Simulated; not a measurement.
**Band edges of zincblende SnC (F-43m) under biaxial stress in the (001) plane**

Cell and atoms are relaxed with PBEsol to each stress (compression positive); bands and masses by PBE with spin-orbit coupling, rigid bands (plane waves, PAW). Strains are changes of length against the unloaded cell.

```cif
data_CSn
_chemical_formula_sum 'Sn1 C1'
_space_group_name_H-M_alt 'P 1'
_space_group_IT_number 1
_cell_length_a 3.55961
_cell_length_b 3.55961
_cell_length_c 3.55961
_cell_angle_alpha 60.000
_cell_angle_beta 60.000
_cell_angle_gamma 60.000
loop_
_space_group_symop_operation_xyz
  'x, y, z'
loop_
_atom_site_label
_atom_site_type_symbol
_atom_site_fract_x
_atom_site_fract_y
_atom_site_fract_z
_atom_site_occupancy
Sn1 Sn 0.00000 0.00000 0.00000 1
C1 C 0.25000 0.25000 0.25000 1
```

```
stress (GPa)  strain [001] (%)  strain [100] (%)  gap (eV)  mₑ* [001]  mₑ* [100]  mₕ* [001]  mₕ* [100]
------------  ----------------  ----------------  --------  ---------  ---------  ---------  ---------
-7.50                    -3.89              3.99     0.314          -          -      0.095       0.54
-5.00                    -2.42              2.53     0.484      0.064      0.087      0.156       0.55
-2.50                    -1.13              1.20     0.647      0.080      0.091       0.33       0.56
0                            0                 0     0.791      0.094      0.094       0.64       0.64
7.50                      2.76             -3.08     0.858      0.133      0.106       0.55       0.40
```

[001] is the normal of the loaded plane; [010] strains as [100]. Masses are conductivity masses at 300 K in electron masses.

Q: From the two loads next to zero, find the biaxial modulus and the ratio of out-of-plane to in-plane strain.

A: Between -2.50 and 7.50 GPa the strain along [100] changes by -4.28 % and that along [001] by 3.89 %. The modulus is 10.00/0.0428 = 230 GPa and the ratio of the strains 0.91 (PBEsol, atoms relaxed). For a cubic (001) plane the ratio is 2C₁₂/C₁₁ and the modulus C₁₁ + C₁₂ − 2C₁₂²/C₁₁, which gives C₁₁ ≈ 220 GPa and C₁₂ ≈ 102 GPa. These are means over a wide range that lies mostly in compression, where the crystal is stiffer, so the small-strain constants at zero load differ somewhat.

Q: Is the response still linear at the largest tension?

A: The modulus predicts 3.21 % at -7.50 GPa; the table has 3.99 %, so the crystal is softer there.

Q: How fast does the gap move on either side of zero load?

A: Under tension, (0.647 − 0.791) eV over -2.50 GPa = 58 meV/GPa, or about -12 eV per unit strain; under compression, (0.858 − 0.791) eV over 7.50 GPa = 9 meV/GPa, or about -2.2 eV per unit strain. The two slopes part by 49 meV/GPa; gaps are resolved to about 0.01 eV, which allows 5 meV/GPa, so they differ.

Q: Take the carrier density and the relaxation time as fixed, so that ρ ∝ m*. What gauge factor (Δρ/ρ)/ε follows for current along [100] at the loads next to zero?

A: holes at -2.50 GPa: (0.56/0.64 − 1)/0.0120 ≈ -10; electrons at 7.50 GPa: (0.106/0.094 − 1)/-0.0308 ≈ -4.1; holes at 7.50 GPa: (0.40/0.64 − 1)/-0.0308 ≈ 12. These are means over a finite load; the small-strain gauge factor differs, most where the load has already emptied the upper valleys or bands. Carriers and loads whose mass moves by under 12 % aren't resolved and aren't listed. The change of shape, which adds a term of order 1 to 2, and that of the scattering between valleys or bands are left out.

Masses are those of dilute carriers in rigid bands with one relaxation time, without polarons. Third decimals of gaps are kept for the arithmetic. Every relaxation keeps the zincblende phase (space group I-4m2 under this load), so a transition, a distortion that breaks the symmetry or fracture can't show. SnC isn't an established bulk compound, and this zincblende cell is hypothetical.

Hypothetical computed structure: SnC (F-43m).
